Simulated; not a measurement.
Functionals compared on a constructed model of the (0001) surface of hcp Re, a pseudomorphic layer of Pd in the host's stacking (bottom of the slab: a bare face, its two planes held), in the program (plane waves, PAW). The structure was relaxed with PBE; the other rows are single points on it. Cutoff 420 eV (500 eV for r2SCAN).

Set-up: 7 atoms, 13.8 Å thick at the start; mesh 15x15x1; 0.1 eV smearing; dipole correction on; 2 atoms held, the rest relaxed; start symmetry kept, larger cells not searched; no spin, no spin-orbit, no U. It is one candidate, not shown to be the stable structure of the face. These notes are the PBE run's.

```csv
functional,work function of the top face (eV),rough cost of the single point
PBE,4.59,–
RPBE,4.39,roughly 30 core-seconds
r2SCAN,[?],about 80 core-seconds (a rough figure)
```

Task: Fill in the missing entries.

Result: 
- r2SCAN, work function of the top face (eV): 4.50

The program is a quantum-chemistry and plane-wave code.
